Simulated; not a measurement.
Quick settings and what they miss: CsPbCl3 (Amm2, 10 atoms in the cell)

Self-consistent single point.

```xyz
10
Lattice="5.6379 0.0000 0.0000 0.0000 5.4379 5.4458 0.0000 -5.4379 5.4458" Properties=species:S:1:pos:R:3 pbc="T T T"
Cs     2.8190     0.0000    10.8371
Cs     2.8190     0.0000     5.3346
Pb     0.0000    -2.7120     8.0902
Pb     0.0000     2.7120     8.0902
Cl     0.0000     2.0811     5.3722
Cl     0.0000    -2.0811     5.3722
Cl     2.8190     2.7076     8.0670
Cl     2.8190    -2.7076     8.0670
Cl     0.0000     0.0000     8.7635
Cl     0.0000     0.0000     2.0175
```

Method of the run: LDA (PW92), default PAW files made with PBE (plane waves).

Base settings: basis.ecutwfc = 30.9 Ry; kpoints.mp_grid.grid = 3 3 3; hamiltonian.xc = lda; hamiltonian.pseudopotentials = {kind: paw} (the program's default PAW files); scf.occupations.method = gaussian; scf.occupations.width = 0.0007 Ry.

Tight run (finer mesh or higher cutoff; not a proven limit): basis.ecutwfc: 30.9 Ry → 43.4 Ry; kpoints.mp_grid.grid: 3 3 3 → 5 5 5; scf.convergence.dr2_threshold: default (1e-07 eV) → 1e-09 eV. It gave top of the valence band (on the code's own zero) 3.86 eV; gap on the k-point mesh 2.29 eV; pressure -0.56 GPa; largest force (vector length) 0.070 eV/Å.

Quick runs, as changes from the base:
- A: the base itself
- B: basis.ecutwfc: 30.9 Ry → 24.6 Ry; kpoints.mp_grid.grid: 3 3 3 → 2 2 2; hamiltonian.xc: lda → pbesol; scf.convergence.dr2_threshold: default (1e-07 eV) → 0.001 eV [PBEsol]
- C: basis.ecutwfc: 30.9 Ry → 18.4 Ry; kpoints.mp_grid.grid: 3 3 3 → 1 1 1; kpoints.mp_grid.shift: default → 0.5 0.5 0.5

Dashes: energy of B, another energy zero.

Gaps are read on each run's own mesh. This perovskite has its band edges at a zone-boundary point that B's even mesh holds and the meshes of A, C and the tight run miss. The gaps of those three are thus too wide, and B's lower gap is no measure of the functional's effect.

† marks runs with another functional, U, potentials or spin treatment: their distance from the tight run is not a convergence error alone.

The count of work is k-points × plane waves × bands × iterations; it is no time. 

Pressures in the table are the program's without its Pulay estimate, at a fixed set of plane waves; the tight run's value above holds the estimate.

The starting cell comes from a database of computed structures (which also holds hypothetical and non-ambient phases and stackings), without a prior relaxation at this level. Its lattice was rescaled by a random factor within 2.5 % of one. Spin-orbit coupling is off.

```
run  energy less tight (meV/atom)  pressure less tight (GPa)  largest miss in a force vector (eV/Å)  gap on the mesh less tight (eV)  count of work / tight
---  ----------------------------  -------------------------  -------------------------------------  -------------------------------  ---------------------
A                            -5.5                      -0.09                                  0.005                            0.289                   0.14
B†                              –                       1.88                                  0.022                           -0.421                  0.064
C                           552.6                      -3.10                                  0.125                            0.692                 0.0091
```

Among the runs at the tight run's level, the energy misses run from 5.5 to 552.6 meV/atom.

Left out of this page: 3 runs of the series outside the window shown, repeating another row's setting, or not comparable.

Keys are those of the program.
